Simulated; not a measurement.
We consider PbClF (P4/nmm, No. 129), described by r²SCAN+SOC (plane waves, PAW).

Run with plane-wave cutoff 560 eV, 8×8×6 k mesh (along the axes of the cell as run), Fermi–Dirac smearing 0.01 eV, PAW data made under PBE.

Cell (measured lattice):

```xyz
6
Lattice="4.1100 0.0000 0.0000 0.0000 4.1100 0.0000 0.0000 0.0000 7.2460" Properties=species:S:1:pos:R:3 pbc="T T T"
Pb     2.0550     0.0000     1.4912
Pb     0.0000     2.0550     5.7548
F      2.0550     2.0550     0.0000
F      0.0000     0.0000     0.0000
Cl     2.0550     0.0000     4.7077
Cl     0.0000     2.0550     2.5383
```

Task: Predict the band gap, smallest direct gap on the k points sampled and direct gap at Γ.

Result: 
- band gap: 3.58 eV
- smallest direct gap on the k points sampled: 3.59 eV
- direct gap at Γ: 4.77 eV

Measured, for comparison: band gap 5.2 eV (temperature not stated, not corrected to a static lattice, reflection spectrum measurement; as tabulated in Yedukondalu et al. (2022), arXiv:2209.01157). Computed (rounded) less measured: band gap -1.62 eV.

Note: cell and atoms aren't relaxed at this level (largest force component 0.08 eV/Å, pressure -0.2 GPa).
